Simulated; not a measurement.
# Worked example: self-consistent single point of SrAlSi (P-6m2, 3 atoms in the cell) in the unnamed code

Computed with PBEsol, PAW files made with PBE (plane waves; the unnamed code).

Input as run:

Unnamed-code input:
```yaml
crystal:
  lattice:
    - [4.249780, 0.000000, 0.000000]
    - [-2.124890, 3.680417, 0.000000]
    - [0.000000, 0.000000, 4.779500]
  atoms:
    - { symbol: Sr, position_ang: [0.000000, 0.000000, 0.000000] }
    - { symbol: Al, position_ang: [2.124892, 1.226804, 2.389750] }
    - { symbol: Si, position_ang: [-0.000002, 2.453613, 2.389750] }
kpoints:
  mp_grid: { grid: [6, 6, 5] }
hamiltonian:
  xc: pbesol
  pseudopotentials: { paw: { folder: ./paw }, kind: paw }
scf:
  occupations: { method: gaussian, width: 0.0073 Ry }
output:
  forces: true
  eigenvalues: true
  stress: true
```

Output (repeated stretches shortened):

```
WARN the atoms were moved onto the symmetric positions of the space group found under crystal.symmetry.tolerance 1.0e-5 (fractional …
WARN basis.ecutwfc = 420 eV, the default
WARN dft: RAYON_NUM_THREADS=1 ignored (pool sized by the plan → 1); use --threads N
Pseudopotentials: kind: paw
Pseudopotential: Sr, paw, valence charge 10
Pseudopotential: Al, paw, valence charge 3
Pseudopotential: Si, paw, valence charge 4
Crystal: 3 atoms, lattice volume = 74.756 Å³
Basis set: ecut = 420 eV, 1473 PW (Γ), exchange–correlation on 60×60×64 points (8 copies of the dense FFT grid, shifted against one another)
Bands: 13, of which v1, the nominal top of the filled ones, is band 9 counted from 1 (8 counted from 0)
Symmetry: 12 space group operations
Space group: P-6m2 (ITA 187), of the structure as read, at distance tolerance 4.2e-5 Å
k-points: 21 of 180 (time reversal used)
PAW frozen core: Sr, regenerated for the run's functional, and the local potential with it
PAW frozen core: Al, regenerated for the run's functional, and the local potential with it
PAW frozen core: Si, regenerated for the run's functional, and the local potential with it
Initial density: superposition of atomic densities (chi_scale 0.1, normalization cell, long waves kept (reshape's long-wave potential 0.00 eV rms))
Initial wavefunctions: pseudopotential atomic-orbital guess
Eigensolver: davidson
Functional: x = pbesol(κ = 0.804, μ = 0.12345679012345678), c = pbesol(β = 0.046)
SCF iter   1: F=—  HF=-4639.619510 eV  |F-HF|=—  |Δ(HF+E_count)|=         —  Δρ=2.23e-2  dr2=3.52e-1  ethr=3.10e-3  ⟨swp⟩=7.6  Hψ=2189  notcnv=0
all-band conjugate gradients solve this SCF's bands
preconditioner: auto → none
SCF iter   2: F=—  HF=-4639.554891 eV  |F-HF|=—  |Δ(HF+E_count)|=   6.46e-2  Δρ=1.39e-2  dr2=1.40e-1  ethr=2.07e-3  ⟨swp⟩=1.2  Hψ=445  notcnv=0
SCF iter   3: F=—  HF=-4639.514504 eV  |F-HF|=—  |Δ(HF+E_count)|=   4.04e-2  Δρ=2.14e-3  dr2=1.12e-2  ethr=8.26e-4  ⟨swp⟩=3.4  Hψ=514  notcnv=0  defer=3
SCF iter   4: F=—  HF=-4639.511213 eV  |F-HF|=—  |Δ(HF+E_count)|=   3.29e-3  Δρ=6.03e-4  dr2=3.48e-4  ethr=6.61e-5  ⟨swp⟩=2.0  Hψ=351  notcnv=0  defer=3
SCF iter   5: F=—  HF=-4639.511203 eV  |F-HF|=—  |Δ(HF+E_count)|=   1.07e-5  Δρ=1.70e-4  dr2=4.90e-5  ethr=2.05e-6  ⟨swp⟩=2.1  Hψ=368  notcnv=0  defer=3
SCF iter   6: F=—  HF=-4639.511176 eV  |F-HF|=—  |Δ(HF+E_count)|=   2.70e-5  Δρ=5.49e-5  dr2=5.20e-6  ethr=2.88e-7  ⟨swp⟩=2.0  Hψ=360  notcnv=0  defer=7
SCF iter   7: F=-4639.511174 eV  HF=-4639.511174 eV  |F-HF|=6.28e-9  |Δ(HF+E_count)|=   1.44e-6  Δρ=1.08e-5  dr2=3.50e-8  ethr=5.88e-10  ⟨swp⟩=7.9  Hψ=1813  notcnv=0
SCF 1 converged in 7 iterations: F = -4639.511174 eV  dr2 = 3.50e-8
SCF converged after 7 iterations
Free energy (F): -4639.511174 eV
Harris-Foulkes:  -4639.511174 eV  (|F-HF|=6.28e-9)
Internal energy: -4639.496451 eV  (E = F + TS)
E sigma→0 (E₀):  -4639.503813 eV
Entropy (-TS):   -0.014723 eV (-4.908 meV/atom)
Fermi energy:    7.080792 eV
--- Per-component energies (eV) ---
  E_band       = -88.115663
  E_kinetic    = 294.666944
  E_local      = -720.355411  (includes V_loc(G=0)·N_el)
  E_nonlocal   = 266.899048
  E_hartree    = 175.131981
  E_xc         = -266.202894
  E_vxc        = -231.419932  (∫ρ·V_xc dr)
  E_paw        = -3594.613270  (= ΣΔE_a)
  E_vpaw       = -48.170913  (= ΣTr[D̂ρ^β])
  E_aug_tail   = 0.000020  (compensation charges beyond the density's cutoff)
  E_ewald      = -795.207917
  E_core_change = 0.185048  (= ΣΔE_core)
  E_smearing   = -0.014723  (= −TS)
  E_closure    = 0.000000  (closes the sum)
  Σ components = -4639.511174   (vs F -4639.511174, Δ=0.00e0)
--- Forces (eV/Å), atoms counted from 1 ---
  atom   1  Sr     0.00000000    -0.00000000     0.00000000
   [... zero for the other atoms too ...]
  max |Σ_I F_I| component: 7.40e-17 eV/Å
--- Stress (GPa, compression-positive) ---
       -0.871609       0.000000       0.000000
        0.000000      -0.871609       0.000000
        0.000000       0.000000      -2.285805
  P = ⅓ Tr σ = -1.3430 GPa (-13.430 kbar)
  The stress holds the Pulay correction. Without it, at fixed plane waves, as pw.x and ABINIT print it: P = -1.3521 GPa
--- Band table (eV; the first three rows and the last of 21) ---
  k-point 0: bands = ["-28.0714", "-10.1908", "-10.0449", "-10.0449", "-2.5081", "5.4376", "5.8768", "5.8768", "6.7388", "8.0735", "9.6128", "9.6128", "11.3924"]
  k-point 1: bands = ["-28.0709", "-10.2211", "-10.0433", "-10.0433", "-2.3282", "4.2315", "5.9826", "5.9826", "7.9908", "8.3833", "9.0209", "9.0209", "10.8258"]
  k-point 2: bands = ["-28.0700", "-10.2690", "-10.0406", "-10.0406", "-1.9983", "3.1421", "6.1792", "6.1792", "8.5225", "8.5225", "8.5427", "9.8627", "9.8627"]
  k-point 20: bands = ["-28.0574", "-10.1992", "-10.1745", "-10.1744", "-0.4457", "1.3919", "3.6377", "5.6116", "6.3642", "9.4564", "11.2955", "11.6411", "11.6444"]
```

The run converged in 7 iterations.

The starting cell comes from a database of computed structures (which also holds hypothetical and non-ambient phases and stackings), without a prior relaxation at this level. The unnamed code's pressure includes its estimate of the finite-basis (Pulay) stress.
